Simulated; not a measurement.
# Effect of uniaxial strain ε_zz = −2.50 % on YN

Base system: YN in the rock salt structure (space group Fm-3m, No. 225; a = 4.9058 Å). Axes: x, y, z lie along the cube axes.

The change: uniaxial strain ε_zz = −2.50 %, all other strain components held at zero, atoms relaxed at fixed cell.

Calculations: unnamed code, PBE, PAW, cutoff 420 eV, without spin-orbit coupling. k-mesh 12×12×12 (Γ-centred); smearing 0.05 eV (Fermi–Dirac).

The space group changes from Fm-3m (No. 225) to I4/mmm (No. 139) and the energy goes up by 10 meV/atom. The pressure (mean of the normal stresses, compression positive) goes from zero to 4.5 GPa and the band gap goes from 0.21 eV to zero. The valley order (the lowest conduction-band minima on the path, energy above the VBM, named in the base's zone) changes from X along ⟨100⟩ 0.21 eV to X along [001] 0.04 eV; X along [100] 0.11 eV and the stress (xx, yy, zz, yz, xz, xy; compression positive) amounts to (2.2, 2.2, 9.2, 0.0, 0.0, 0.0) GPa (rough).

Without a gap, meshes like the base's 12×12×12 leave anisotropic stresses uncertain by several tenths of a GPa, and small strain energies with them. No phonon test of stability was made. The final runs are not spin-polarised. Gaps under 0.05 eV, about the width of the smearing, are given as zero. The zero or small gap of YN can change with the level of theory.
